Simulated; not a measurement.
Take Ca(OH)$_{2}$ (space group P-3m1, No. 164; a = 3.5612 Å, c = 4.7677 Å; layered) as the base.

Modification: cell and atoms relaxed at a pressure of 0.7 GPa.

Levels (PAW): PBEsol (420 eV, no spin-orbit coupling); HSE06 (420 eV, without spin-orbit coupling).

The geometry is relaxed with PBEsol.

| Property | Result |
|---|---|
| PBEsol lowest conduction level above the VBM at special points | Γ 4.26 eV; M 5.84 eV; A 5.96 eV |

**Question.** How does going to HSE06 change the lowest conduction level above the VBM at special points?

**Answer.** The lowest conduction level above the VBM at special points changes from Γ 4.26 eV; M 5.84 eV; A 5.96 eV to Γ 6.19 eV; M 7.88 eV; A 7.97 eV.

Single points use the geometry relaxed with PBEsol. The levels and masses belong to the bands next to the band gap. Load acts through the strain it causes; cell and atoms are relaxed under it. No phonon test of stability was made. No dispersion term is included in the PBEsol runs.
